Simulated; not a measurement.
A computed series for SnS2: response to strain

Start from SnS2 in the CdI2 type structure (space group P-3m1, No. 164; layered, stacked along the Cartesian z axis).

```
SnS2
1.0
    3.66945     0.00000     0.00000
   -1.83473     3.17784     0.00000
    0.00000     0.00000     5.80763
Sn S
1 2
Direct
  0.00000   0.00000   0.00000
  0.33333   0.66667   0.25455
  0.66667   0.33333   0.74545
```

Cartesian axes are those of the cell as printed.

Strains are applied to the cell and any free atomic positions relax; under biaxial strain the out-of-plane vector relaxes too; under stress the whole cell relaxes.

The values are results of an electronic-structure code, PBE-D3(BJ), PAW, cutoff 420 eV, without spin-orbit coupling, earlier PAW set, not measurements.

Before the change:

```
Item       Result
--------  -------
Band gap  1.27 eV
```

Task: The aim is a band gap between 0.99 eV and 1.09 eV. Which of these changes reaches it?
A) uniaxial stress, 0.5 GPa compression along x
B) biaxial strain +1.78 %, plane normal [001], relaxed out of plane
C) biaxial strain −2.63 %, plane normal [001], relaxed out of plane

Result: B, biaxial strain +1.78 %, plane normal [001], relaxed out of plane. It gives 1.05 eV; biaxial strain −2.63 %, plane normal [001], relaxed out of plane gives 1.38 eV; uniaxial stress, 0.5 GPa compression along x gives 1.28 eV. Changes not listed may reach it too

Stability under load was not tested beyond the relaxation.
